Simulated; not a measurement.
A set of related cells and their band gap.

Cell A: LiNbO3 (R3c), 10 atoms in the cell; spin state with PBE: run without spin, k-point mesh 8×8×8 on the run's own vectors.
```yaml
crystal:
  lattice:
    - [-2.59484, 4.49440, 0.00000]
    - [-5.18969, 0.00000, 0.00000]
    - [-2.59484, 1.49813, 4.67202]
  atoms:
    - { symbol: Li, position: [0.28068, 0.28068, 0.15796] }
    - { symbol: Li, position: [0.78068, 0.78068, 0.65796] }
    - { symbol: Nb, position: [0.99956, 0.99956, 0.00132] }
    - { symbol: Nb, position: [0.49956, 0.49956, 0.50132] }
    - { symbol: O, position: [0.72020, 0.35717, 0.81314] }
    - { symbol: O, position: [0.35717, 0.10949, 0.81314] }
    - { symbol: O, position: [0.10949, 0.72020, 0.81314] }
    - { symbol: O, position: [0.60949, 0.85717, 0.31314] }
    - { symbol: O, position: [0.22020, 0.60949, 0.31314] }
    - { symbol: O, position: [0.85717, 0.22020, 0.31314] }
```

Cell B: LiTaO3 (R3c), 10 atoms in the cell, k-point mesh 8×8×8 on the run's own vectors.
LiTaO$_{3}$ is taken in the trigonal space group R3c, hexagonal axes (No. 161), Pearson symbol hR10. Lattice parameters: a = 5.1907 Å, b = 5.1907 Å, c = 13.9144 Å, α = 90.00°, β = 90.00°, γ = 120.00°. Li on 6a is surrounded by 3 O at 2.066 Å and 3 O at 2.310 Å. Ta on 6a sees 3 O at 1.923 Å and 3 O at 2.087 Å (octahedral). O on 18b is coordinated by 1 Ta at 1.923 Å and 1 Ta at 2.087 Å and 1 Li at 2.066 Å and 1 Li at 2.310 Å. (Neighbours: up to the widest gap in distance over summed covalent radii, below 1.35, at either atom; cation-cation and far metal-metal contacts left out.)
(The calculation used a cell of 10 atoms; values per cell refer to that cell.)

Plane-wave PAW calculations with the program, its PAW set soft_1, cutoff 420 eV, 500 eV for r2SCAN. The structures are at rest with PBE; other levels are single points on them. HSE06 runs on coarser k-point meshes, which give the PBE gaps of the finer ones within 0.03 eV. Neutral cells; Fermi-Dirac smearing of at most 0.05 eV in the solids, energies taken to zero width. The lattices are those relaxed with PBE, so at other levels the solids can be strained, which adds to the spread. Cells are local rest points, mostly with their start's symmetry. The runs are scalar-relativistic, without spin-orbit coupling. The d electrons get no Hubbard U. A dispersion term ran beside these levels; it doesn't touch the electrons. Gaps are highest filled to lowest empty Kohn-Sham level on the run's k-point mesh, states of defects and surfaces included; edges off the mesh make the true gap smaller, and under 0.08 eV counts as none.

Task: Predict the band gap (eV) of each cell with r2SCAN.

Result: 
```
system           r2SCAN
------  ---------------
A       3.95 (indirect)
B         4.24 (direct)
```

With r2SCAN the value of B exceeds that of A by 0.29 eV.

Task: Does the picture change with the functional?

Result: 
```json
[
 {"system": "A", "PBE": "3.54 (indirect)", "HSE06": "4.99"},
 {"system": "B", "PBE": "3.80 (direct)", "HSE06": "5.30"}
]
```

With PBE the value of B exceeds that of A by 0.26 eV. With HSE06 the value of B exceeds that of A by 0.31 eV.
